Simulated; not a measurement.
**PbI2, response to strain**

Base system: PbI$_{2}$ in the CdI2 type structure (space group P-3m1, No. 164; a = 4.559 Å, c = 6.973 Å). Axes: x lies along a and z along c of the hexagonal cell.

Strains are applied to the cell and any free atomic positions relax; under biaxial strain the out-of-plane vector relaxes too.

Level of theory: PBE-D3(BJ) (plane waves to 420 eV, PAW, without spin-orbit coupling), earlier PAW set.

```json
[
 {"biaxial strain, plane normal [001], relaxed out of plane (%)": "-4.79", "out-of-plane strain (%)": "4.56"},
 {"biaxial strain, plane normal [001], relaxed out of plane (%)": "-4.7", "out-of-plane strain (%)": "4.48"},
 {"biaxial strain, plane normal [001], relaxed out of plane (%)": "-4.4", "out-of-plane strain (%)": "4.24"},
 {"biaxial strain, plane normal [001], relaxed out of plane (%)": "-0.34", "out-of-plane strain (%)": "?"},
 {"biaxial strain, plane normal [001], relaxed out of plane (%)": "0", "out-of-plane strain (%)": "0.00"}
]
```

### Question
Fit ε⊥ = −νε + γε² (strains in %) to the rows shown and predict the withheld row.

### Answer
Least squares on the printed values gives ν = 1.10 (the biaxial Poisson response) and γ = -0.031 (largest residual 0.00 %); this predicts 0.37 %, and the run gives 0.25 %, 0.12 lower.

Whether these cells are dynamically stable was not tested.

The program is a code for electronic structure.
